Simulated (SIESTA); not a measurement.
**A self-consistent single point of Bi₂Te₃ (R3m, 5 atoms in the cell) with SIESTA**

Computed with GGA PBE, numerical atomic orbitals DZP, PseudoDojo PBE standard norm-conserving potentials (rewritten from UPF to PSML) in SIESTA.

Input as run:

```
# files in the folder: Bi.psml Te.psml (PseudoDojo PBE standard)
SystemName  Bi2Te3
SystemLabel bi2te3

NumberOfAtoms                5
NumberOfSpecies              2
%block ChemicalSpeciesLabel
  1 83 Bi
  2 52 Te
%endblock ChemicalSpeciesLabel
LatticeConstant              1.0 Ang
%block LatticeVectors
    10.292890000   -2.200950000    0.000000000
    10.292890000    2.200950000    0.000000000
     9.822256000    0.000000000    3.782994000
%endblock LatticeVectors
AtomicCoordinatesFormat      Ang
%block AtomicCoordinatesAndAtomicSpecies
    12.212840315   -0.000000000    1.519371446  1
    18.244821600    0.000000000    2.269796400  1
     0.000000000    0.000000000    0.000000000  2
     6.385687560   -0.000000000    0.794428740  2
    24.022348440   -0.000000000    2.988565260  2
%endblock AtomicCoordinatesAndAtomicSpecies

XC.functional                GGA
XC.authors                   PBE
PAO.BasisSize                DZP
PAO.EnergyShift              0.01 Ry
MeshCutoff                   300 Ry
%block kgrid.MonkhorstPack
    3   0   0  0.0
    0   3   0  0.0
    0   0   3  0.0
%endblock kgrid.MonkhorstPack
OccupationFunction           FD
ElectronicTemperature        0.01 eV

MaxSCFIterations             150
SCF.Mixer.Method             Broyden
SCF.Mixer.Weight             0.25
SCF.Mixer.History            6
SCF.DM.Tolerance             1.0E-05
Diag.ParallelOverK           true
WriteForces                  true
Charge.Mulliken              end
```

Output, abridged:

```
reinit: Reading from file input.fdf

reinit: System Name: Bi2Te3
reinit: System Label: bi2te3

coor:   Atomic-coordinates input format  =     Cartesian coordinates
coor:                                          (in Angstroms)

siesta: Atomic coordinates (Bohr) and species
siesta:     23.07892  -0.00000   2.87120  1        1
siesta:     34.47772   0.00000   4.28929  1        2
siesta:      0.00000   0.00000   0.00000  2        3
siesta:     12.06720  -0.00000   1.50125  2        4
siesta:     45.39566  -0.00000   5.64757  2        5

siesta: System type = bulk

initatomlists: Number of atoms, orbitals, and projectors:      5    90   151

siesta: ******************** Simulation parameters ****************************
redata: Spin configuration                          = none
redata: Time-Reversal Symmetry                      = T
redata: Number of Atomic Species                    =        2
redata: Mesh Cutoff                                 =   300.0000 Ry
redata: Net charge of the system                    =     0.0000 |e|
redata: Min. number of SCF Iter                     =        0
redata: Max. number of SCF Iter                     =      150
redata: SCF convergence failure will abort job
redata: SCF mix quantity                            = Hamiltonian
redata: Mix DM or H after convergence               =   F
redata: Recompute H after scf cycle                 =   F
redata: Mix DM in first SCF step                    =   T
redata: No kicks to SCF
redata: DM Mixing Weight for Kicks                  =     0.5000
redata: Require Harris convergence for SCF          =   F
redata: Harris energy tolerance for SCF             =     0.000100 eV
redata: Require DM convergence for SCF              =   T
redata: DM tolerance for SCF                        =     0.000010
redata: Require EDM convergence for SCF             =   F
redata: EDM tolerance for SCF                       =     0.001000 eV
   [... lines left out ...]
diag: Parallel distribution                         =     1 x     1
diag: Used triangular part                          = Lower
diag: Absolute tolerance                            =  0.100E-15
diag: Orthogonalization factor                      =  0.100E-05
diag: Memory factor                                 =  1.0000

superc: Internal auxiliary supercell:     5 x     5 x     5  =     125
superc: Number of atoms, orbitals, and projectors:    625  11250  18875

                        Single-point calculation

superc: Internal auxiliary supercell:     5 x     5 x     5  =     125
superc: Number of atoms, orbitals, and projectors:    625  11250  18875

outcell: Unit cell vectors (Ang):
       10.292890   -2.200950    0.000000
       10.292890    2.200950    0.000000
        9.822256    0.000000    3.782994

outcell: Cell vector modules (Ang)   :   10.525577   10.525577   10.525576
outcell: Cell angles (23,13,12) (deg):     24.1398     24.1398     24.1398
outcell: Cell volume (Ang**3)        :    171.4009
new_DM -- step:     1
Initializing Density Matrix...

Attempting to read DM from file... Failed...
DM filled with atomic data:

InitMesh: MESH = 108 x 108 x 108 = 1259712
InitMesh: Mesh cutoff (required, used) =   300.000   308.990 Ry

stepf: Fermi-Dirac step function
        iscf     Eharris(eV)        E_KS(eV)     FreeEng(eV)     dDmax    Ef(eV) dHmax(eV)
   scf:    1   -13005.873299   -13000.351468   -13000.351468  0.561498 -2.877039  5.314928
   scf:    2   -13000.219390   -13001.035803   -13001.035804  0.137095 -2.977460  3.445010
   scf:    3   -13001.469614   -13001.512203   -13001.512203  0.072782 -3.040765  1.905146
   scf:    4   -13001.705598   -13001.630056   -13001.630056  0.050074 -3.161369  0.909665
   scf:    5   -13001.662189   -13001.649373   -13001.649373  0.020318 -3.234948  0.191607
   scf:    6   -13001.650983   -13001.650711   -13001.650711  0.004612 -3.245477  0.030752
   [... 3 lines left out ...]
   scf:   10   -13001.650805   -13001.650804   -13001.650805  0.000059 -3.243804  0.001494
   scf:   11   -13001.650805   -13001.650805   -13001.650805  0.000030 -3.243733  0.000926
   scf:   12   -13001.650805   -13001.650805   -13001.650805  0.000020 -3.243691  0.000616
   scf:   13   -13001.650805   -13001.650805   -13001.650805  0.000011 -3.243660  0.000342
   scf:   14   -13001.650805   -13001.650805   -13001.650805  0.000009 -3.243683  0.000311
SCF Convergence by DM+H criterion
max |DM_out - DM_in|         :     0.0000092859
max |H_out - H_in|      (eV) :     0.0003112438
SCF cycle converged after 14 iterations

Using DM_out to compute the final energy and forces

siesta: E_KS(eV) =           -13001.6508

siesta: E_KS - E_eggbox =    -13001.6508

siesta: Atomic forces (eV/Ang):
     1   -0.633952    0.000000   -0.078869
     2    0.370664    0.000000    0.046114
     3    0.075875   -0.000000    0.009439
     4   -0.306265    0.000000   -0.038102
     5    0.493369   -0.000000    0.061379
   Tot   -0.000309   -0.000000   -0.000038
   Max    0.633952
   Res    0.244392    sqrt( Sum f_i^2 / 3N )
   Max    0.633952    constrained

Stress tensor Voigt[x,y,z,yz,xz,xy] (kbar):      -18.92      -25.85      -25.74        0.00        0.86       -0.00
(Free)E + p*V (eV/cell)   -12999.1363
Target enthalpy (eV/cell)   -13001.6508

siesta: Program's energy decomposition (eV):
siesta: Ebs     =     -1990.934090
siesta: Eions   =     14205.372426
siesta: Ena     =       787.596112
siesta: Ekin    =      6758.951230
siesta: Enl     =     -3227.934056
siesta: Eso     =         0.000000
siesta: Edftu   =         0.000000
siesta: DEna    =        51.372656
siesta: DUscf   =         1.224507
siesta: DUext   =         0.000000
siesta: Ex      =     -2980.977373
siesta: Ec      =      -186.511453
siesta: Exc     =     -3167.488826
siesta: Eharris =    -13001.650805
siesta: Etot    =    -13001.650805
siesta: FreeEng =    -13001.650805

siesta: Atomic forces (eV/Ang):
siesta:      1   -0.633952    0.000000   -0.078869
siesta:      2    0.370664    0.000000    0.046114
siesta:      3    0.075875   -0.000000    0.009439
siesta:      4   -0.306265    0.000000   -0.038102
siesta:      5    0.493369   -0.000000    0.061379
siesta: ----------------------------------------
siesta:    Tot   -0.000309   -0.000000   -0.000038

siesta: Stress tensor (static) (eV/Ang**3):
siesta:    -0.011807    0.000000    0.000539
siesta:    -0.000000   -0.016136    0.000000
siesta:     0.000539    0.000000   -0.016069

siesta: Cell volume =        171.400923 Ang**3

siesta: Pressure (static):
   [... lines left out ...]
siesta:          23.50447404         -4.71992979  kBar
   [... lines left out ...]
   1 14.994   1.845   0.057   0.675   0.676   0.708   0.146   0.145   0.120
              1.998   1.998   2.003   1.996   2.002   0.159   0.125   0.071

              0.189   0.082
   2 15.002   1.849   0.055   0.682   0.682   0.700   0.140   0.140   0.122
              1.998   1.998   2.003   1.996   2.003   0.162   0.127   0.071

              0.193   0.082

Species: Te
Atom  Qatom  Qorb
               5s      5s      5py     5pz     5px     5py     5pz     5px
               4dxy    4dyz    4dz2    4dxz    4dx2-y2 5dxy    5dyz    5dz2
               5dxz    5dx2-y2
   3 16.008   1.700   0.085   1.269   1.267   1.143   0.095   0.095   0.100
              2.008   2.006   2.005   2.009   2.005   0.057   0.044   0.025

              0.068   0.030
   4 16.000   1.696   0.104   1.208   1.209   1.249   0.101   0.101   0.071
              2.005   2.003   2.003   2.005   2.003   0.062   0.045   0.026

              0.074   0.034
   5 15.996   1.685   0.109   1.187   1.188   1.263   0.108   0.108   0.072
              2.005   2.004   2.003   2.005   2.003   0.065   0.049   0.028

              0.077   0.036

mulliken: Qtot =       78.000

Mulliken Atomic Populations:
Atom #   charge [q] valence [e]  Species
     1     0.005699   14.994301  Bi
     2    -0.002201   15.002201  Bi
     3    -0.008214   16.008214  Te
     4     0.000252   15.999748  Te
     5     0.004464   15.995536  Te
 Total    -0.000000
```

The run converged in 14 iterations.

The starting cell has typed, rounded lattice constants, without a prior relaxation at this level. Its lattice was rescaled by up to half a per cent. One atom was moved a little off its site on purpose. Values carry the incompleteness of an atom-centred basis.

Cost on one core of a shared machine: roughly 3 min.
